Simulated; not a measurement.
Amorphous Mg15Al30O60

A CHGNet melt-quench gave the starting glass, which DFT then relaxed. O atoms were pushed apart under 1.9 Å during the dynamics, to hinder bonds among them. The hot cell started wider than the set density and was brought back towards it in steps. It is the lowest in DFT energy of 4 quenches. It is a model cell: composition and starting density were chosen by hand, and all elements were melted together. No dispersion term was used. It was annealed in between by ab initio MD, 81 steps of 1.5 fs from 1815 K.

Methods: PBE, scalar-relativistic without spin-orbit coupling; r2SCAN, scalar-relativistic without spin-orbit coupling. Geometry, pressure, stress and energy are those of the PBE run. Its sampling: a 2×2×2 Γ-centred mesh; Fermi-Dirac width 0.02 eV; no spin polarisation. Other functionals are single points at the zone centre (r2SCAN at 500 eV), free to take moments where seeds were set. At PBE the levels at the filled edge of the gap are localised (band-tail or defect states), and the nearest spread-out levels lie 3.8 eV apart at the zone centre.

The number of atoms in the cell is 105 and the density (held, not predicted) comes out as 2.94 g/cm^3. The volume per atom is 11.47 Å³ and the pressure on a 2×2×2 Γ-centred mesh is -1.90 GPa. The largest force and stress component on that mesh (the relaxation ran on the zone centre alone) is 0.02 eV/Å and 1.9 GPa, the energy relative to spinel MgAl2O4 (lowest mix at this level among the phases computed, not always the ambient ones) is 173 meV/atom and the level gap on a 2×2×2 Γ-centred mesh (PBE) comes out as 3.16 eV. The level gap at the zone centre (PBE) comes out as 3.16 eV and the level gap at the zone centre (r2SCAN) comes out as 3.76 eV.

Cut-offs for bonds: Mg-Mg 3.19 Å, Mg-Al 2.93 Å, Mg-O 2.46 Å, Al-Al 2.66 Å, Al-O 2.30 Å, O-O 1.58 Å. Two cations that share two anions don't count as bonded, nor two that share one unless they lie closer than Mg-Mg 3.10 Å, Mg-Al 2.85 Å, Al-Al 2.59 Å.

```json
{
  "Mean coordination of Mg by anions": "4.60 (1 with 3, 5 with 4, 8 with 5, 1 with 6); 5 close contacts or bonds to cations besides",
  "Mean coordination of Al by anions": "4.67 (12 with 4, 16 with 5, 2 with 6); 1 close contacts or bonds to cations besides",
  "Mean coordination of O": "3.48 (32 with 3, 27 with 4, 1 with 5)",
  "Mean Al-O bond": "1.862 Å (spread 0.093 Å, 140 counted)",
  "Mean Mg-O bond": "2.093 Å (spread 0.104 Å, 69 counted)"
}
```

Its density started from a set value of 2.94 g/cm³. The simulated quench (nominally 160 K/ps over its main leg) is rapid and tends to freeze in more defects than a deposited or slowly cooled glass has. Values belong to this one cell and scatter from quench to quench. The volume was held where the preparation left it and the shape relaxed, at a PBE pressure of -1.9 GPa (tension). Stress components on the final sampling reach 1.9 GPa.
